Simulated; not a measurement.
L1₂ (Cu3Au-type) Al₃Sc was calculated with PBE (plane waves, PAW).

Settings: plane-wave cutoff 520 eV, 16×16×16 k mesh, Fermi–Dirac smearing of 0.074 eV, set automatically, scalar-relativistic PAW data made under PBE.

Computed at the level's own relaxed cell.

Elastic tensor (GPa, Voigt notation, ions relaxed):

```
  180.1    39.9    39.9     0.0     0.0     0.0
   39.9   180.1    39.9     0.0     0.0     0.0
   39.9    39.9   180.1     0.0     0.0     0.0
    0.0     0.0     0.0    70.5     0.0     0.0
    0.0     0.0     0.0     0.0    70.5     0.0
    0.0     0.0     0.0     0.0     0.0    70.5
```

Question: Work out the Voigt, Reuss and Hill averages of the bulk and shear moduli, Young's modulus and Poisson's ratio from the printed constants.

Answer: K_V = [C11 + C22 + C33 + 2(C12 + C13 + C23)]/9 = [540.3 + 2 × 119.7]/9 = 86.6 GPa. G_V = [540.3 − 119.7 + 3 × 211.5]/15 = 70.3 GPa. From the compliances S = C⁻¹, K_R = 86.6 and G_R = 70.3 GPa. Hill means: K = 86.6, G = 70.3 GPa. E = 9KG/(3K + G) = 166 GPa, ν = (3K − 2G)/(6K + 2G) = 0.18, K/G = 1.23.
